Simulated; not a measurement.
Effect of Co interstitial (started 2.09 Å from the nearest host atom), symmetric start on CoSi2

Start from a 12-atom supercell of CoSi2 (space group Fm-3m, No. 225; a = 5.360 Å; non-magnetic) at its relaxed geometry.

The change: a neutral Co interstitial (started 2.09 Å from the nearest host atom), symmetric start, atoms relaxed at fixed cell.

The values are results of Kohn–Sham DFT with the PBE functional, run with PAW and 420 eV plane waves, without spin-orbit coupling, not measurements. Γ-centred 6×6×6 mesh, Fermi–Dirac width 0.05 eV.

The pressure rises by 5.65 GPa (-0.1 GPa → 5.6 GPa) and the final site of the added atom is 8 Si at 2.40 Å and 6 Co at 2.68 Å.

Cost of the whole job for the changed cell (relaxation, final SCF and bands): roughly 12 core-minutes.

Other magnetic orders, which the real material may have, were not ruled out. In so small a cell the defect repeats every few ångströms: this is an ordered compound, not a dilute defect. The added atom started off-centre on a fourfold axis and relaxed to the cubic centre of the void; starts off that axis were not tried, so it may sit on a saddle. Starting moments died away, wholly or in part, for Co interstitial (started 2.09 Å from the nearest host atom) and the base; another magnetic solution may exist. Spin-polarised in the final run: Co interstitial (started 2.09 Å from the nearest host atom); the other runs are not. An odd electron count without spin: CoSi2. The defect cell is spin-polarised and ends with 1.5 μB, a fractional moment that hangs on the mesh and smearing.
